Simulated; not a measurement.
A geometry from early in the relaxation of CH3 on the (100) surface of germanium (p(2x2) alternately buckled dimers; a constructed slab, bottom: dihydride, held), one in a cell of 66 Å², started at the site 'bridge Ge-Ge (span 4.1 Å)'.

```
CELL_PARAMETERS angstrom
      8.14587     0.00000     0.00000
      0.00000     8.14587     0.00000
      0.00000     0.00000    30.50000
ATOMIC_POSITIONS crystal
  Ge 0.25000 0.00000 0.34812
  Ge 0.75000 0.00000 0.34812
  Ge 0.25000 0.50000 0.34812
  Ge 0.75000 0.50000 0.34812
  Ge 0.25000 0.25000 0.39534
  Ge 0.75000 0.25000 0.39534
  Ge 0.25000 0.75000 0.39534
  Ge 0.75000 0.75000 0.39534
  Ge 0.99798 0.25025 0.44210
  Ge 0.50202 0.24975 0.44210
  Ge 0.99798 0.74975 0.44210
  Ge 0.50202 0.75025 0.44210
  Ge 0.99146 0.00000 0.48903
  Ge 0.50156 0.00000 0.48925
  Ge 0.99843 0.50000 0.48925
  Ge 0.50854 0.50000 0.48903
  Ge 0.24535 0.00000 0.53298
  Ge 0.74599 0.00000 0.53930
  Ge 0.25465 0.50000 0.53298
  Ge 0.75401 0.50000 0.53930
  Ge 0.25000 0.25000 0.57925
  Ge 0.75000 0.25000 0.58772
  Ge 0.25000 0.75000 0.57925
  Ge 0.75000 0.75000 0.58772
  Ge 0.01083 0.23375 0.63209
  Ge 0.48917 0.26625 0.63209
  Ge 0.01083 0.76625 0.63209
  Ge 0.48917 0.73375 0.63209
  Ge 0.07854 0.00000 0.68573
  Ge 0.37519 0.00000 0.65713
  Ge 0.12481 0.50000 0.65713
  Ge 0.42146 0.50000 0.68573
  H  0.39806 0.00000 0.31517
  H  0.10194 0.00000 0.31517
  H  0.89806 0.00000 0.31517
  H  0.60194 0.00000 0.31517
  H  0.39806 0.50000 0.31517
  H  0.10194 0.50000 0.31517
  H  0.89806 0.50000 0.31517
  H  0.60194 0.50000 0.31517
  C  0.10168 0.25000 0.71458
  H  0.22812 0.25000 0.72671
  H  0.03846 0.35950 0.72671
  H  0.03846 0.14050 0.72671
```

Slab: 44 atoms, 11.3 Å thick at the start with caps and adatoms under the adsorbate (thin: gaps and levels are the slab's own); k 3x3x1, smearing 0.01 eV, dipole-corrected; one frame; no symmetry held; spin-polarised, no spin-orbit, no U, no dispersion correction.

**Question.** Which of the free atoms feel forces over three tenths of the largest in PBE, and what are they? Held atoms (counted from 1): 1, 2, 3, 4, 5, 6, 7, 8, 9, 10, 11, 12, 13, 14, 15, 16, 33, 34, 35, 36, 37, 38, 39, 40.

**Answer.** 

| atom | Fx (eV/Å) | Fy | Fz |
|---|---|---|---|
| Ge29 | 0.38 | -2.07 | -1.68 |
| H44 | -0.71 | 0.87 | 1.70 |
| C41 | 0.69 | 1.84 | 0.50 |
